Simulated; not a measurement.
Base system: LaAlO3 (space group R-3c, No. 167; a = 5.353 Å, c = 13.048 Å (hexagonal axes)). Axes: x lies along a and z along c of the hexagonal cell.

Method: DFT with PBEsol, PAW potentials and a 420 eV plane-wave cutoff, spin-orbit coupling left out.

Before the change:

```
Property         Result
------------  ---------
Valley order  Γ 3.94 eV
```

It is then changed as follows: strain tensor (xx, yy, zz, yz, xz, xy) = (−2.56, +0.03, +0.38, −1.06, +0.57, +1.22) %, atoms relaxed at fixed cell.

Q: How does this affect the energy relative to the base and valley order?

A: The energy increases by 12 meV/atom; the valley order (the lowest conduction-band minima on the path, energy above the VBM, named in the base's zone) changes from Γ 3.94 eV to Γ 3.75 eV; F (1/2, 1/2, 0) 4.55 eV; F (1/2, 0, 1/2) 4.57 eV; F (0, 1/2, 1/2) 4.59 eV.

The levels and masses belong to the bands next to the band gap. No phonon test of stability was made.
